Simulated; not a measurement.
Interstitial P in zinc-blende AlP, relaxed from 3 sites or starts (void with 4Al nearest; void with 4P nearest; split with P along <110>); at each charge the lowest end counts.

Calculation: PBE, PAW (plane waves to 420 eV). Set-up: 64-site cell; 2×2×2 shifted k-points; host gap 1.63 eV; charged states image-corrected; not converged in cell size; flagged in the runs: for some of the defects a doubtful potential alignment, a strain field that reaches the edge of the cell.

```tsv
charge	neighbours at the lowest end (Å)	corrected energy + q E_VBM, against the first (eV)
+1	P 2.24, P 2.24, Al 2.24, Al 2.85, Al 2.85	0.00
0	P 2.13, Al 2.29, Al 2.50, Al 2.50, P 3.01, P 3.28, P 3.28	0.97
−1	P 2.20, Al 2.25, Al 2.43, Al 2.43, P 2.97, P 3.28, P 3.28	1.89
```

Charges from +2 to −2 were run. The lines E(q) + q E_F give the stable charge, which changes above the valence-band maximum at (+1/−1) at 0.94 eV. The neutral charge is skipped, but so narrowly that the error of a cell of this size could bring it back: negative-U behaviour isn't settled here.
